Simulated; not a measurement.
The parent structure is Pt in the fcc (Cu type) structure (space group Fm-3m, No. 225; a = 3.972 Å; relaxed with 0.1 eV smearing). Axes: x, y, z lie along the cube axes.

Method: PBE/PAW, scalar-relativistic without spin-orbit coupling, earlier PAW set.

Now apply this change: tensor shear ε_xz = −3.25 % (engineering shear γ = -0.0650), atoms relaxed at fixed cell.

Task: Estimate the effect on the stress.

Result: The stress (xx, yy, zz, yz, xz, xy; compression positive) is (2.2, -1.1, 2.2, 0.0, 5.1, 0.0) GPa.

The cells carry an imposed strain or load. Whether these cells are dynamically stable was not tested. The final runs are not spin-polarised.
